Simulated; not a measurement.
System: chalcopyrite LiInTe2. Method: PBE (plane waves, PAW).

Run with plane-wave cutoff 520 eV, 8×8×8 k mesh, Fermi–Dirac smearing 0.01 eV, scalar-relativistic PAW data made under PBE.

On both sides of the equilibrium volume: at 33.419 Å³/atom the pressure is 0.48 GPa and the direct gap at Γ 1.435 eV; at 34.783 Å³/atom they are -0.46 GPa and 1.352 eV. The fitted bulk modulus is 23.4 GPa.

Work out the volume deformation potential of this gap and its pressure coefficient, in two ways.

a_V = dE_g/d ln V = (1.352 − 1.435)/ln(34.783/33.419) = -2.07 eV. Since dP = −B d ln V, dE_g/dP = −a_V/B = 88 meV/GPa. Straight from the pressures: (1.435 − 1.352)/(0.48 − (-0.46)) = 88 meV/GPa. At this level and over this range the gap at Γ widens under pressure.

Spin–orbit coupling is not included; with these elements it can move the gap by several tenths of an eV or more.

Note: the volume lies 7 % above that of the published cell.

The program is a first-principles code.
